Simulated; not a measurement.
An input (PBE (PAW; 420 eV plane waves; without spin-orbit coupling)):

Input:
```yaml
crystal:
  lattice:
    - [6.2713131812, 0.0420177983, 0]
    - [0.0420177983, 6.2713131812, 0]
    - [0, 0, 6.2713131812]
  atoms:
    - { symbol: Cs, position: [0, 0, 0] }
    - { symbol: Sn, position: [0.5, 0.5, 0.5] }
    - { symbol: I, position: [0.5, 0, 0.5] }
    - { symbol: I, position: [0, 0.5, 0.5] }
    - { symbol: I, position: [0.5, 0.5, 0] }
basis: { ecutwfc: 420, ecutrho_ratio: 4, xc_grid: 2, fft_grid_basis: typed }
kpoints: { mp_grid: { grid: [6, 6, 6] } }
hamiltonian:
  xc: pbe
  dispersion: none
  pseudopotentials: { kind: paw }
scf: { occupations: { method: fermi_dirac, width: 0.05 }, convergence: { dr2_threshold: 0.0000000005 } }
relax: { f_tol: 0.005, max_steps: 50 }
output: { forces: true, stress: true }
checkpoint: { write: state.ck, write_every: 1000 }
```

Problem. Which symmetry and how many k-points will the program report, and about how many plane waves at Γ?

Solution. Space group Cmmm (ITA 65) with 8 operations, k-points 52 of 216, and 4857 plane waves at Γ.

The cells carry an imposed strain or load. Whether these cells are dynamically stable was not tested. The cell was made from CsSnI3 in the cubic perovskite structure (space group Pm-3m, No. 221) by this change: tensor shear ε_xy = +0.67 %. Many cubic perovskites are stable only at high temperature; tilts and polar distortions were not tested.
